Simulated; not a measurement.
## Sn (model structure, P6/mmm, No. 191, 1 atom in the cell): properties by level of theory

```
level (code)     equilibrium lattice constant a (Å)  lattice parameter c (Å)  cohesive energy (eV/atom)
---------------  ----------------------------------  -----------------------  -------------------------
LDA                                  3.180                    2.990                       3.97
PBE                                  3.267                    3.073                       3.13
PBEsol                               3.208               (withheld)                       3.57
```

Task: Complete the blanks.

Result: 
- PBEsol, lattice parameter c (Å): 3.017

The program's density-functional and Hartree–Fock values are scalar-relativistic unless marked +SOC, with PAW data made under PBE.

Free atoms are spin-polarised, in the lowest state found; at levels without +SOC their spin–orbit coupling is left out.

Static lattice: no zero-point or thermal effects.

A model structure was made by putting elements into a prototype or built by hand; it is no filed structure, need not be a known phase, and can be a saddle point held by its symmetry.
